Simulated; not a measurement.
# Response to strain in MgSe

Take MgSe in the rock salt structure (space group Fm-3m, No. 225) as the base.

```
CELL_PARAMETERS angstrom
      0.00000     2.72478     2.72478
      2.72478     0.00000     2.72478
      2.72478     2.72478     0.00000
ATOMIC_POSITIONS crystal
  Mg 0.00000 0.00000 0.00000
  Se 0.50000 0.50000 0.50000
```

Cartesian axes are those of the cell as printed.

Strains are applied to the cell and any free atomic positions relax; under biaxial strain the out-of-plane vector relaxes too.

Method: PBEsol, PAW, 420 eV (no spin-orbit coupling).

```tsv
biaxial strain, plane normal [001], relaxed out of plane (%)	band gap (eV)
0	1.78
0.5	?
1	1.69
1.5	1.64
2	1.60
2.5	1.57
3	1.53
```

### Question
Fit E_g = E₀ + Dε (ε in %) to the rows shown and predict the withheld row.

### Answer
Least squares on the printed values gives E₀ = 1.77 eV, D = -83.1 meV per % of strain (largest residual 0.01 eV); this predicts 1.73 eV, and the run gives 1.73 eV, in agreement.

Whether these cells are dynamically stable was not tested.
